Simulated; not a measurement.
Input and output of a zone-centre phonon calculation for PdPtAu (P3m1, 3 atoms in the cell).

Method of the run: LDA (PW92), PAW files made with PBE (plane waves).

```
CELL_PARAMETERS angstrom
      2.84952     0.00000     0.00000
     -1.42476     2.46776     0.00000
      0.00000     0.00000     6.98638
ATOMIC_POSITIONS crystal
  Pd 0.00000 0.00000 0.33796
  Pt 0.66667 0.33333 0.65909
  Au 0.33333 0.66667 0.00295
```

Reference input (self-consistent single point, DFT, LDA (PW92), plane waves, PAW files made with PBE): basis.ecutwfc = 420 eV; kpoints.mp_grid.grid = 16 16 6; hamiltonian.xc = lda; hamiltonian.pseudopotentials = {kind: paw} (the program's default PAW files); scf.occupations.method = gaussian; scf.occupations.width = 0.136 eV. This run's input differs from it in these lines:

```diff
@@ -23,6 +23,4 @@
     width: 0.136 eV
-output:
-  forces: true
-  eigenvalues: true
-  stress: true
+phonons:
+  method: dfpt
```

Log, with long lists cut:

```
SCF iter   1: F=—  HF=-31962.404939 eV  |F-HF|=—  |Δ(HF+E_count)|=         —  Δρ=1.83e-1  dr2=5.41e1  ethr=3.10e-3  ⟨swp⟩=4.9  Hψ=45460  notcnv=0
all-band conjugate gradients solve this SCF's bands
preconditioner: auto → Kerker (q_TF=auto, 2.780 Å⁻¹)
SCF iter   2: F=—  HF=-31958.917837 eV  |F-HF|=—  |Δ(HF+E_count)|=    3.49e0  Δρ=9.62e-2  dr2=1.99e1  ethr=3.10e-3  ⟨swp⟩=2.2  Hψ=25431  notcnv=0  defer=312
   [... lines left out ...]
SCF iter  11: F=—  HF=-31957.140560 eV  |F-HF|=—  |Δ(HF+E_count)|=   1.97e-9  Δρ=2.74e-6  dr2=4.10e-9  ethr=1.54e-10  ⟨swp⟩=2.3  Hψ=19134  notcnv=0  defer=317
SCF iter  12: F=—  HF=-31957.140560 eV  |F-HF|=—  |Δ(HF+E_count)|=  7.97e-10  Δρ=7.95e-7  dr2=5.20e-10  ethr=7.46e-12  ⟨swp⟩=2.3  Hψ=20875  notcnv=0  defer=317
SCF iter  13: F=—  HF=-31957.140560 eV  |F-HF|=—  |Δ(HF+E_count)|=  7.28e-11  Δρ=2.42e-7  dr2=3.33e-11  ethr=1.00e-12  ⟨swp⟩=2.0  Hψ=22154  notcnv=0  defer=317
SCF iter  14: F=-31957.140560 eV  HF=-31957.140560 eV  |F-HF|=3.64e-12  |Δ(HF+E_count)|=    0.00e0  Δρ=6.62e-8  dr2=2.05e-12  ethr=1.00e-12  ⟨swp⟩=8.7  Hψ=62874  notcnv=0
SCF 1 converged in 14 iterations: F = -31957.140560 eV  dr2 = 2.05e-12
DFPT response loops at Γ: preconditioner auto → Kerker (q_TF=auto, 2.780 Å⁻¹) (partly filled bands, converged f_vac=0.000) …
Free energy (F): -31957.140560 eV
Internal energy: -31957.096011 eV  (E = F + TS)
E sigma→0 (E₀):  -31957.118285 eV
Entropy (-TS):   -0.044549 eV (-14.850 meV/atom)
Fermi energy:    19.281532 eV
--- Phonons (Γ-DFPT): 6 representative perturbations + reference, on 418 of 1536 k-points (Σ response iterations 19) ---
  k mesh reduced under 2 symmetry operations, with k and −k counted as one. Each operation leaves every solved perturbation unchanged …
  ASR residual: 2.677e-4 → 0.000e0 eV/Å²; symmetrization residual: 2.380e-5 eV/Å²
  ASR residual per site (eV/Å²): 2.68e-4 3.14e-6 9.38e-5
  Γ frequencies (cm⁻¹): 0.00 0.00 0.00 51.53 51.53 73.45 73.45 122.93 161.36
  non-analytic LO–TO correction: not included (Born effective charges unavailable; polar crystals: no LO–TO splitting at Γ)
```

The run converged in 14 iterations. 

Summary of the result:
| Quantity | Value |
|---|---|
| Free energy E − TS (on the zero of these files) | -31957.1406 eV |
| Fermi level (on the code's own zero) | 19.28 eV |
| Zone-centre frequencies (cm⁻¹; negative means imaginary) | 0, 0, 0, 52, 52, 73, 73, 123, 161 |

The starting cell comes from a database of computed structures (which also holds hypothetical and non-ambient phases and stackings), without a prior relaxation at this level. Spin polarisation is off.

Cost on one core of a shared machine: roughly 4 min.

Keys are those of the program.
